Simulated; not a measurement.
Start of a relaxation of Cd 2H (hh) (in a parent form that need not be the stable one):

```xyz
2
Lattice="3.1961 0.0000 0.0000 -1.5981 2.7679 0.0000 0.0000 0.0000 5.2192" Properties=species:S:1:pos:R:3 pbc="T T T"
Cd     0.0000     0.0000     0.0000
Cd     0.0000     1.8453     2.6096
```

All values below come from PBE (plane waves to 420 eV, PAW). No spin–orbit coupling. Its k-point mesh 21×21×11, Fermi–Dirac width 0.05 eV.

Held fixed: nothing of the cell; free forces relaxed under 0.01 eV/Å.

Task: What does it relax into, and how much energy is released?

Result: The energy falls by 0.030 eV, and the end has space group P6_3/mmc, which the start had and the run cannot lower.

```xyz
2
Lattice="3.0214 0.0000 0.0000 -1.5107 2.6166 0.0000 0.0000 0.0000 5.7857" Properties=species:S:1:pos:R:3 pbc="T T T"
Cd     0.0000     0.0000     0.0000
Cd     0.0000     1.7444     2.8929
```
